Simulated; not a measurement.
Base system: Al in the fcc (Cu type) structure (space group Fm-3m, No. 225; a = 4.041 Å; relaxed with 0.1 eV smearing). Axes: x, y, z lie along the cube axes.

Method: PBE/PAW, scalar-relativistic without spin-orbit coupling, earlier PAW set.

Strains are applied to the cell and any free atomic positions relax; under biaxial strain the out-of-plane vector relaxes too.

One change was made to it. Results:

```csv
quantity,base,after
"pressure (mean of the normal stresses, compression positive)",0.0 GPa,-2.6 GPa
energy relative to the base (free energy F),0 meV/atom,+6.2 meV/atom
```

Which change produced these results?
(A) strain tensor (xx, yy, zz, yz, xz, xy) = (+1.33, +0.97, +1.40, +0.33, +0.77, +1.20) %
(B) biaxial strain −1.81 %, plane normal [111], relaxed out of plane
(C) biaxial strain −1.71 %, plane normal [111], relaxed out of plane
(D) isotropic strain −1.65 %
(E) isotropic strain +0.79 %

A, strain tensor (xx, yy, zz, yz, xz, xy) = (+1.33, +0.97, +1.40, +0.33, +0.77, +1.20) %. For comparison, the energy relative to the base in the other runs: isotropic strain +0.79 % gives +2.2 meV/atom; isotropic strain −1.65 % gives +10 meV/atom; biaxial strain −1.71 %, plane normal [111], relaxed out of plane gives +3.8 meV/atom; biaxial strain −1.81 %, plane normal [111], relaxed out of plane gives +4.2 meV/atom.

Stability against distortions was not tested.
